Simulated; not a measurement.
Base system: KI in the rock salt structure (space group Fm-3m, No. 225).

```xyz
2
Lattice="0.0000 3.5028 3.5028 3.5028 0.0000 3.5028 3.5028 3.5028 0.0000" Properties=species:S:1:pos:R:3 pbc="T T T"
K      0.0000     0.0000     0.0000
I      3.5028     3.5028     3.5028
```

Cartesian axes are those of the cell as printed.

Level of theory: PBEsol, PAW, cutoff 420 eV, no spin-orbit coupling.

Perturbation: uniaxial strain ε_zz = −3.00 %, all other strain components held at zero, atoms relaxed at fixed cell.

Question: Predict the stress tensor and what it implies for the stiffness.

Answer: Stress of the strained cell less that of the base (GPa, compression positive):
```
   0.11    0.00    0.00
   0.00    0.11    0.00
   0.00    0.00    1.11
```

Then −Δσ_ii/ε with ε = -0.0300 gives secant stiffness values (nonlinear terms included at this strain): C33 ≈ 37 GPa.

As a check, the harmonic strain energy −½ V₀ Δσ:ε is 4.5 meV/atom; the computed energy rise is 4.2 meV/atom.

No phonon test of stability was made.
